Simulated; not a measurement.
## BaHfO3, element substitutions

The reference is BaHfO₃ in the cubic perovskite structure (space group Pm-3m, No. 221).

```
BaHfO3
1.0
    4.20624     0.00000     0.00000
    0.00000     4.20624     0.00000
    0.00000     0.00000     4.20624
Ba Hf O
1 1 3
Direct
  0.50000   0.50000   0.50000
  0.00000   0.00000   0.00000
  0.00000   0.50000   0.00000
  0.50000   0.00000   0.00000
  0.00000   0.00000   0.50000
```

Each row replaces one element on all its sites; cell and atoms are relaxed.

Method: plane-wave PAW DFT at the PBE level (unnamed code 420 eV), no spin-orbit coupling.

```tsv
case	band gap	lattice parameter a
base	3.62 eV	4.206 Å
Hf → Ti	1.78 eV	4.019 Å
O → F	zero	4.563 Å
O → Te	zero	5.648 Å
```

The magnetic state is the one reached from the starting moments; the real material's order can differ, and small cells can't hold many antiferromagnetic ones. With Hf and Te present, leaving out spin-orbit coupling can change the band edges. Stability against distortions was not tested. As relaxed here, BaHfF3 and BaHfTe3 are hypothetical phases, not in the database extracts checked. The base started in P4mm and relaxed to Pm-3m at this level. Spin-polarised in the final run: BaHfF3; the other runs are not. This is not the structure that BaTiO3 has at room temperature and ambient pressure. A zero or small gap of BaHfTe3 can be the functional's error rather than a property of the material.
